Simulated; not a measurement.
The reference is MoSe₂ in the 2H-MoS2 type structure (space group P6_3/mmc, No. 194; a = 3.228 Å, c = 12.346 Å; layered, stacked along the Cartesian z axis).

Level of theory: PBEsol-D3(BJ), scalar-relativistic without spin-orbit coupling, earlier PAW set.

One change was made to it. Results:

| quantity | base | after |
|---|---|---|
| band gap | 0.54 eV | 0.52 eV |
| lattice parameter a | 3.228 Å | 3.109 Å |

Which of these changes matches the shifts?
(A) Se → S
(B) Se → Ge
(C) Mo → B

A, Se → S. For comparison, the band gap in the other runs: Se → Ge gives zero; Mo → B gives zero.

Whether these cells are dynamically stable was not tested. As relaxed here, MoGe2 and BSe2 are hypothetical phases, not in the database extracts checked. The final runs are not spin-polarised. MoGe2 changed shape or symmetry markedly on relaxing and may have left the parent's structure type. MoGe2 has a high density of states at the Fermi level and may be magnetic at this level.
